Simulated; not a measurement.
**Defect calculation: H interstitial in wurtzite ZnO**

All values below come from PBE, PAW (plane waves to 420 eV). Cell: 96 sites, 3×2×2; final energies on a 2×2×2 shifted mesh. Site at the start: void with 1O nearest, no. 2. Finite-size correction: monopole term and site-potential alignment. Dielectric constants: PBE linear response of the host. Host gap at this level: 0.74 eV. Finite-size and sampling errors can reach tenths of an eV here. The semilocal functional narrows the gap, so deep levels can fall outside it. Spin–orbit coupling is left out. Each state is the lowest found from its start.

Formation energies E_f are given with the Fermi level at the valence-band maximum. Chemical conditions: O-rich (Δμ(H) = -1.25 eV, bounded by H2O molecule; only phases computed here count, gases as isolated molecules at 0 K). Reference phases: H: H2 molecule in a box.

The name describes the start; the neighbours show where the atoms ended.

Charges from +1 to −1 were run; one beyond them could lie lower near a band edge.

```json
[
 {"charge": "+1", "moment (μB)": "not spin-polarised", "largest move off a lattice site (Å)": "0.29", "neighbours of the last H atom of the defect at the end (Å)": "O 0.98", "image correction with alignment (eV)": "0.17", "E_f, O-rich (eV)": "0.80"},
 {"charge": "0†", "moment (μB)": "quenched", "largest move off a lattice site (Å)": "0.29", "neighbours of the last H atom of the defect at the end (Å)": "O 0.99", "image correction with alignment (eV)": "0.00", "E_f, O-rich (eV)": "–"},
 {"charge": "−1†", "moment (μB)": "not spin-polarised", "largest move off a lattice site (Å)": "0.28", "neighbours of the last H atom of the defect at the end (Å)": "O 0.99", "image correction with alignment (eV)": "0.05", "E_f, O-rich (eV)": "–"}
]
```

† Not settled in this cell, so neither E_f nor a level is given (the added electrons go into the host's conduction band, and no band-filling correction is made): charge 0: a level filled in part, carriers not clearly localised, level within 0.1 eV of a band edge or past it; charge −1: carriers not clearly localised, level within 0.1 eV of a band edge or past it.

Starting moments that weren't kept: charge 0 began with 1 μB and ended with 0.0.

Flagged in the runs: a doubtful potential alignment, a host whose relaxation on this sampling wasn't shown to rest.
